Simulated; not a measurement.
**Bare Nb wire along [110], 9 atoms a period**

Calculation: PBE (plane waves to 420 eV, PAW). Mesh 1×1×14. No spin polarisation, so a magnetic state wasn't tested. Periodic along z alone, with about 11 Å of vacuum beside it. An idealised model, cut from the bulk lattice. It keeps the symmetry and period of its start, so it need not be a minimum against all distortions. Values not marked SOC lack spin–orbit coupling. Buckling under compression is shut out by symmetry and the short period.

- period along the axis (9 atoms) = 4.500 Å
- largest distance between nuclei across the axis = 5.23 Å
- energy over the bulk Nb = +1640 meV/atom
- PBE gap = none (under 0.01 eV)
- axial stiffness dF/dε = 36 nN

```xyz
9
Lattice="16.0000 0.0000 0.0000 0.0000 14.5000 0.0000 0.0000 0.0000 4.4996" Properties=species:S:1:pos:R:3 pbc="T T T"
Nb     5.7945     5.8473     0.0000
Nb     5.7407     7.2500     2.2498
Nb     5.7945     8.6527     0.0000
Nb     8.0000     5.7239     2.2498
Nb     8.0000     7.2500     0.0000
Nb     8.0000     8.7761     2.2498
Nb    10.2055     5.8473     4.4996
Nb    10.2593     7.2500     2.2498
Nb    10.2055     8.6527     4.4996
```
